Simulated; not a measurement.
The parent structure is P in the black-P type structure (space group Cmce, No. 64; a = 3.302 Å, b = 10.691 Å, c = 4.467 Å; layered, stacked along the Cartesian y axis).

Structures relaxed with r2SCAN+rVV10 (PAW; 500 eV plane waves; without spin-orbit coupling).

Base:

Simulated powder pattern, Co Kα, λ = 1.79026 Å (kinematic, ideal powder, no thermal factors, no anomalous dispersion; the 10 strongest lines at most, above 2 %, up to 2θ = 90°):

```
2θ (°)  I/Imax (%)    hkl
------  ----------  -----
19.28           42  (020)
30.28           57  (021)
39.14           36  (040)
40.65          100  (111)
58.82           17  (112)
60.31           10  (060)
65.03           35  (151)
65.66           12  (200)
66.07           32  (132)
77.23           13  (023)
```

The change: As replaces 75.0 % of the P, ordered in a cell of 8 atoms (starting symmetry P1) and fully relaxed.

Starting cell:

```
CELL_PARAMETERS angstrom
     -3.45498     0.00000     4.67336
     -3.45498     0.00000    -4.67336
      1.72749    -5.59274     0.00000
ATOMIC_POSITIONS crystal
  As 0.99301 0.40791 0.80185
  As 0.49301 0.90791 0.80185
  As 0.00699 0.59209 0.19815
  P  0.50699 0.09209 0.19815
  P  0.40791 0.49301 0.80185
  As 0.90791 0.99301 0.80185
  As 0.59209 0.50699 0.19815
  As 0.09209 0.00699 0.19815
```

Q: Predict the new powder pattern.

A: 
Simulated powder pattern, Co Kα, λ = 1.79026 Å (kinematic, ideal powder, no thermal factors, no anomalous dispersion; the 10 strongest lines at most, above 2 %, up to 2θ = 90°):

```json
[
 {"2θ (°)": "18.68", "I/Imax (%)": "40", "hkl": "(100)"},
 {"2θ (°)": "29.27", "I/Imax (%)": "49", "hkl": "(1 1 -1)"},
 {"2θ (°)": "29.46", "I/Imax (%)": "49", "hkl": "(1 -1 1)"},
 {"2θ (°)": "37.88", "I/Imax (%)": "100", "hkl": "(200)"},
 {"2θ (°)": "38.21", "I/Imax (%)": "61", "hkl": "(1 0 -2)"},
 {"2θ (°)": "38.25", "I/Imax (%)": "61", "hkl": "(020)"},
 {"2θ (°)": "38.29", "I/Imax (%)": "58", "hkl": "(002)"},
 {"2θ (°)": "38.32", "I/Imax (%)": "59", "hkl": "(1 -2 0)"},
 {"2θ (°)": "60.24", "I/Imax (%)": "32", "hkl": "(-1 2 2)"},
 {"2θ (°)": "62.16", "I/Imax (%)": "45", "hkl": "(3 -2 0)"}
]
```

The indices refer to each structure's own conventional cell. For the new structure this is the relaxed cell with its axes relabelled (a = 5.798 Å, b = 5.818 Å, c = 5.823 Å), not the starting cell above: the layer reflection is (100) here and would be (001) in the starting cell. One index is shown for lines that coincide. The space group is now P1 (No. 1).

These are small ordered cells, not random alloys; other orderings at the same x differ. No phonon test of stability was made. The final runs are not spin-polarised.
